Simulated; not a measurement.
Cell of (BeTe)4/(ZnSe)5 zinc blende (111) superlattice on BeTe, with its geometry taken from a PBE run:

```
CELL_PARAMETERS angstrom
      4.00496     0.00000     0.00000
     -2.00248     3.46840     0.00000
      0.00000     0.00000    29.80743
ATOMIC_POSITIONS crystal
  Be 0.00000 0.00000 0.99579
  Te 0.00000 0.00000 0.07818
  Be 0.33333 0.66667 0.10556
  Te 0.33333 0.66667 0.18781
  Be 0.66667 0.33333 0.21524
  Te 0.66667 0.33333 0.29752
  Be 0.00000 0.00000 0.32482
  Te 0.00000 0.00000 0.40671
  Zn 0.33333 0.66667 0.44420
  Se 0.33333 0.66667 0.52660
  Zn 0.66667 0.33333 0.55533
  Se 0.66667 0.33333 0.63845
  Zn 0.00000 0.00000 0.66723
  Se 0.00000 0.00000 0.75033
  Zn 0.33333 0.66667 0.77908
  Se 0.33333 0.66667 0.86218
  Zn 0.66667 0.33333 0.89106
  Se 0.66667 0.33333 0.97453
```

Calculation: r2SCAN (plane waves to 500 eV, PAW). Spin–orbit coupling is left out. Its k-point mesh 9×9×1, Fermi–Dirac width 0.01 eV.

Task: Give the plane-averaged electrostatic potential energy of an electron along the normal (the smooth PAW potential), about its mean over the cell.

Result: 
```
z (Å) | V (eV)
    0.000 | ####### -3.54
    0.397 | ###################### 1.58
    0.662 | ########################### 3.63
    1.060 | ############################# 4.24
    1.325 | ######################### 2.89
    1.722 | ################# -0.13
    1.987 | ################### 0.68
    2.385 | ###################### 1.57
    2.650 | ############# -1.61
    3.047 | ### -5.05
    3.312 | ########## -2.66
    3.709 | ####################### 2.05
    3.974 | ############################ 3.82
    4.372 | ############################# 4.13
    4.637 | ######################## 2.48
    5.034 | ################# -0.16
    5.299 | #################### 0.97
    5.697 | ##################### 1.27
    5.961 | ########### -2.26
    6.359 | ### -4.88
    6.624 | ########### -2.06
    7.021 | ######################## 2.46
    7.286 | ############################ 3.99
    7.684 | ############################ 4.02
    7.949 | ####################### 2.08
    8.346 | ################# -0.10
    8.611 | ##################### 1.24
    9.008 | #################### 0.86
    9.273 | ######### -2.87
    9.671 | #### -4.60
   10.068 | ################## 0.19
   10.333 | ######################### 2.88
   10.731 | ############################## 4.42
   10.996 | ############################ 3.94
   11.393 | ################### 0.71
   11.658 | ################### 0.51
   12.055 | ######################### 2.67
   12.320 | #################### 1.18
   12.718 | #### -4.55
   12.983 | ## -5.27
   13.380 | ######## -3.12
   13.645 | ############## -1.02
   14.043 | ######################### 2.91
   14.308 | ############################## 4.40
   14.705 | ############################# 4.04
   14.970 | ###################### 1.89
   15.367 | ################ -0.50
   15.632 | ############ -1.64
   16.030 | ### -4.85
   16.295 |  -6.05
   16.692 | ####### -3.69
   16.957 | ############# -1.29
   17.355 | ######################### 2.78
   17.620 | ############################# 4.34
   18.017 | ############################# 4.15
   18.282 | ####################### 2.10
   18.679 | ################ -0.38
   18.944 | ############# -1.48
   19.342 | #### -4.64
   19.607 |  -6.00
   20.004 | ###### -3.86
   20.402 | ################# -0.16
   20.666 | ######################## 2.59
   21.064 | ############################## 4.56
   21.329 | ############################# 4.27
   21.726 | ##################### 1.20
   21.991 | ################ -0.27
   22.389 | ########### -2.21
   22.654 | ##### -4.46
   23.051 |  -5.89
   23.316 | ###### -4.04
   23.713 | ################ -0.37
   23.978 | ######################## 2.39
   24.376 | ############################## 4.55
   24.641 | ############################# 4.37
   25.038 | ##################### 1.39
   25.303 | ################# -0.15
   25.701 | ########### -1.99
   25.966 | ##### -4.23
   26.363 |  -5.92
   26.628 | ##### -4.24
   27.025 | ############### -0.65
   27.290 | ####################### 2.10
   27.688 | ############################## 4.42
   27.953 | ############################# 4.32
   28.350 | ##################### 1.39
   28.615 | ################ -0.43
   29.013 | ########### -2.30
   29.278 | ###### -4.05
   29.675 | #### -4.73
```
